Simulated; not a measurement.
Subject: the energy of one form of HgS over another. The value is E(A) − E(B), in meV per atom.

A: HgS (zinc blende, F-43m), 2 atoms in the cell, k-point mesh 10×10×10 on the run's own vectors.
```
HgS
1.0
    0.00000     2.95649     2.95649
    2.95649     0.00000     2.95649
    2.95649     2.95649     0.00000
Hg S
1 1
Direct
  0.00000   0.00000   0.00000
  0.25000   0.25000   0.25000
```

B: HgS (P3₂21), 6 atoms in the cell, k-point mesh 12×12×4 on the run's own vectors.
```cif
data_Hg3S3
_chemical_formula_sum 'Hg3 S3'
_space_group_name_H-M_alt 'P3221'
_space_group_IT_number 154
_space_group_name_Hall 'P 32 2"'
_cell_length_a 4.16599
_cell_length_b 4.16599
_cell_length_c 9.50728
_cell_angle_alpha 90.000
_cell_angle_beta 90.000
_cell_angle_gamma 120.000
loop_
_atom_site_label
_atom_site_type_symbol
_atom_site_symmetry_multiplicity
_atom_site_Wyckoff_symbol
_atom_site_fract_x
_atom_site_fract_y
_atom_site_fract_z
_atom_site_occupancy
Hg1 Hg 3 a 0.28512 0.28512 0.00000 1
S1 S 3 b 0.50236 0.50236 0.50000 1
```

Plane-wave PAW calculations with the program, its default PAW set, cutoff 420 eV. The structures are at rest with PBE+D3(BJ); other levels are single points on them. HSE06 runs on coarser k-point meshes, mended by the PBE difference between the two meshes. Neutral cells; Fermi-Dirac smearing of at most 0.05 eV in the solids, energies taken to zero width. The lattices are those relaxed with PBE+D3(BJ), so at other levels the solids can be strained, which adds to the spread. A dispersion term (D3(BJ), or D4 for r2SCAN) was computed beside these levels and is taken off wherever the name lacks it. Static lattices, no vibrational contributions. Cells are local rest points, mostly with their start's symmetry. The runs are scalar-relativistic, without spin-orbit coupling.

Question: Estimate the value that HSE06 returns for this input.

Answer: -21 meV/atom for A less B, so HgS (zinc blende, F-43m) (A) lies lower.

Question: How does the value move with the functional and its dispersion term?

Answer: 
```json
[
 {"Functional": "PBE+D3(BJ)", "value (meV/atom)": "22", "less HSE06": "43"}
]
```

The levels span 43 meV/atom, from HSE06 (-21) to PBE+D3(BJ) (22). They disagree on the sign. HSE06 stands here without a dispersion term and PBE with one, so the shift isn't the functional's alone. In nature B (cinnabar) is the stable form at ambient conditions, which HSE06 without dispersion misses here.
